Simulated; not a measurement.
```
CELL_PARAMETERS angstrom
      0.00000     3.20727     3.41899
      3.20727     0.00000     3.41899
      3.20727     3.20727     0.00000
ATOMIC_POSITIONS crystal
  In 0.00000 0.00000 0.00000
  Sb 0.25000 0.25000 0.25000
```

Computed with PBEsol, rigid bands (plane waves, PAW, scalar-relativistic). Condition of this run: uniaxial stress zz = -2 GPa (compression positive) (the target of the relaxation). Cell: cell and atoms relaxed with PBEsol, then loaded as said.

Task: Is this a good metal at this level?

Result: No. No gap is resolved, and few carriers conduct, as in a semimetal or a zero-gap semiconductor. N(E_F) = 0.0080 states/eV a cell at 300 K and the Drude plasma energy along the best axis is 0.26 eV, against 9 to 13 eV for Cu, Ag and Al at such levels.

Spin-orbit coupling is left out; it can open or close a small gap.
